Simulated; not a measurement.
Functionals compared on a 2x2 cell of the (0001) surface of TiB2 (cut with top plane Ti), in the program (plane waves, PAW). The structure was relaxed with PBE; the other rows are single points on it. Cutoff 420 eV (500 eV for r2SCAN).

Slab: 40 atoms, 9.6 Å thick at the start (thin: gaps and levels are the slab's own); k 5x5x1, smearing 0.1 eV, dipole-corrected; 16 atoms held, the rest relaxed; held to the start's symmetry, so lower structures may exist; no spin, no spin-orbit, no U. These notes are the PBE run's.

```json
[
 {"functional": "PBE", "work function of the top face (eV)": "4.66", "rough cost of the single point": "–"},
 {"functional": "RPBE", "work function of the top face (eV)": "4.55", "rough cost of the single point": "very roughly 110 core-seconds"},
 {"functional": "r2SCAN", "work function of the top face (eV)": "?", "rough cost of the single point": "about 2.7 core-minutes (a rough figure)"}
]
```

### Question
Complete the blanks.

### Answer

- r2SCAN, work function of the top face (eV): 4.78

The program is a first-principles code.
